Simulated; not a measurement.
```
CELL_PARAMETERS angstrom
     -5.24843     3.74849    -0.03392
      5.28093     3.79415    -0.00507
     -0.03241    -3.73907    -6.51033
ATOMIC_POSITIONS crystal
  Ge 0.70283 0.46963 0.41487
  Ge 0.17939 0.97661 0.42142
  Ge 0.82061 0.02339 0.57858
  Ge 0.29717 0.53037 0.58513
  Ge 0.69796 0.45580 0.92212
  Ge 0.22096 0.94574 0.91297
  Ge 0.77904 0.05426 0.08703
  Ge 0.30204 0.54420 0.07788
  Pt 0.50839 0.99700 0.27116
  Pt 0.00611 0.52182 0.25828
  Pt 0.99389 0.47818 0.74172
  Pt 0.49161 0.00300 0.72884
  Pt 0.75830 0.75699 0.76708
  Ni 0.25700 0.25483 0.76209
  Ni 0.74300 0.74517 0.23791
  Pt 0.24170 0.24301 0.23292
```

All values below come from r2SCAN (plane waves to 500 eV, PAW). Spin–orbit coupling is left out; the runs are not spin-polarised. Its k-point mesh 6×6×6, Fermi–Dirac width 0.05 eV.

### Question
Give the composition and order of this alloy cell, and its volume and bond lengths.

### Answer
A 16-atom cell of (Ni,Pt)Ge started in the MnP type structure, site fractions Ni 0.250, Pt 0.750, short-range order 0.00 among the nearest mixed sites of the first mixed sublattice (0 is random, a negative value favours unlike neighbours), space group P-1 at the end, the angles of this cell up to 5° from the end member's. It lies close to the NiAs type, the undistorted parent of the MnP type. A first relaxation with the learned potential CHGNet had already brought it there, and r2SCAN relaxed it on from that point, so this may be only a local minimum: NiGe and PtGe themselves crystallise in the MnP type.
* **volume per atom**: 16.21 Å³
* **Ge–Pt bonds (within 1.22 times the sum of covalent radii)**: 2.576 Å on average, from 2.518 to 2.655 (36)
* **Ge–Ni bonds (within 1.22 times the sum of covalent radii)**: 2.476 Å on average, from 2.427 to 2.561 (12)
